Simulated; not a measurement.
MoPt2 (Immm, No. 71) was calculated with PBE (PAW).

Numerical settings: plane-wave cutoff 520 eV, no spin polarisation, scalar-relativistic PAW data made under PBE.

Computed at the level's own relaxed cell.

Question: Estimate the equilibrium volume per atom that the calculation returns.

Answer: 
- equilibrium volume per atom = 15.39 Å³/atom

Note: the relaxation could not lower the start's symmetry, so the cell can be a saddle point above a distorted one; the bulk modulus comes from volumes at which shape and atoms were relaxed.

Spin–orbit coupling is not included.

Computed values are for the static lattice.

The result took about 60 core-minutes (a rough figure).

The program is a code for electronic structure.
